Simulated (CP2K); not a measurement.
## Converging shifted k-point meshes: KF (I4mm, 2 atoms in the cell)

```yaml
crystal:
  lattice:
    - [3.80194, 0.00000, 0.00000]
    - [1.90097, 3.29257, 0.00000]
    - [1.90097, 1.09752, 3.10427]
  atoms:
    - { symbol: K, position: [0.00930, 0.00930, 0.99070] }
    - { symbol: F, position: [0.50000, 0.50000, 0.50000] }
```

Method: PBE, GPW, DZVP-MOLOPT-SR-GTH basis, GTH-PBE potentials (GTH_POTENTIALS) (CP2K).

Base settings: CUTOFF = 550 Ry; REL_CUTOFF = 60 Ry; SMEAR/METHOD = FERMI_DIRAC; ELECTRONIC_TEMPERATURE = 580.23 K; KPOINTS/SCHEME = MONKHORST-PACK 4 4 4; GAMMA_CENTERED = T; XC_FUNCTIONAL = PBE; K/BASIS_SET = DZVP-MOLOPT-SR-GTH; K/POTENTIAL = GTH-PBE-q9; F/BASIS_SET = DZVP-MOLOPT-SR-GTH.

In this ladder: GAMMA_CENTERED = default.

Shifted meshes do not hold Γ, so a gap read on them misses any band edge there.

Only quantities that move along the ladder and can be compared are tabulated.

The starting cell has typed, rounded lattice constants, without a prior relaxation at this level. Its lattice was rescaled by up to half a per cent. One atom was moved a little off its site on purpose. Values carry the incompleteness of an atom-centred basis.

Steps (KPOINTS/SCHEME): MONKHORST-PACK 2 2 2; MACDONALD 3 3 3 0.1666666667 0.1666666667 0.1666666667; MONKHORST-PACK 4 4 4; MACDONALD 5 5 5 0.1 0.1 0.1; MONKHORST-PACK 6 6 6; MACDONALD 7 7 7 0.07142857143 0.07142857143 0.07142857143; MONKHORST-PACK 8 8 8; MACDONALD 9 9 9 0.05555555556 0.05555555556 0.05555555556; MONKHORST-PACK 10 10 10; MACDONALD 11 11 11 0.04545454545 0.04545454545 0.04545454545; MONKHORST-PACK 12 12 12; MONKHORST-PACK 14 14 14; MACDONALD 15 15 15 0.03333333333 0.03333333333 0.03333333333.

Question: What is the coarsest KPOINTS/SCHEME that holds the forces within 0.01 eV/Å of the last step, with all finer ones?

Answer: MACDONALD 3 3 3 0.1666666667 0.1666666667 0.1666666667; the step before is off by 0.016 eV/Å.

Question: What is the coarsest KPOINTS/SCHEME that holds the free energy within 0.5 meV/atom of the last step, with all finer ones?

Answer: MACDONALD 3 3 3 0.1666666667 0.1666666667 0.1666666667; the step before is off by 5.0 meV/atom.

Question: What is the coarsest KPOINTS/SCHEME that holds the pressure within 0.1 GPa of the last step, with all finer ones?

Answer: MACDONALD 3 3 3 0.1666666667 0.1666666667 0.1666666667; the step before is off by 0.15 GPa.

```tsv
KPOINTS/SCHEME	free energy less the last step's (meV/atom)	pressure (GPa)	largest difference of a force vector from the last step's (eV/Å)	gap on the mesh (eV)
MONKHORST-PACK 2 2 2	-5.04	0.86	0.016	7.813
MACDONALD 3 3 3 0.1666666667 0.1666666667 0.1666666667	-0.11	1.01	0.000	6.961
MONKHORST-PACK 4 4 4	0.00	1.01	0.000	6.629
MACDONALD 5 5 5 0.1 0.1 0.1	0.00	1.01	0.000	6.467
MONKHORST-PACK 6 6 6	0.00	1.01	0.000	6.377
MACDONALD 7 7 7 0.07142857143 0.07142857143 0.07142857143	0.00	1.01	0.000	6.321
MONKHORST-PACK 8 8 8	0.00	1.01	0.000	6.285
MACDONALD 9 9 9 0.05555555556 0.05555555556 0.05555555556	0.00	1.01	0.000	6.259
MONKHORST-PACK 10 10 10	0.00	1.01	0.000	6.241
MACDONALD 11 11 11 0.04545454545 0.04545454545 0.04545454545	0.00	1.01	0.000	6.228
MONKHORST-PACK 12 12 12	0.00	1.01	0.000	6.218
MONKHORST-PACK 14 14 14	0.00	1.01	0.000	6.203
MACDONALD 15 15 15 0.03333333333 0.03333333333 0.03333333333	0.00	1.01	0.000	6.198
```
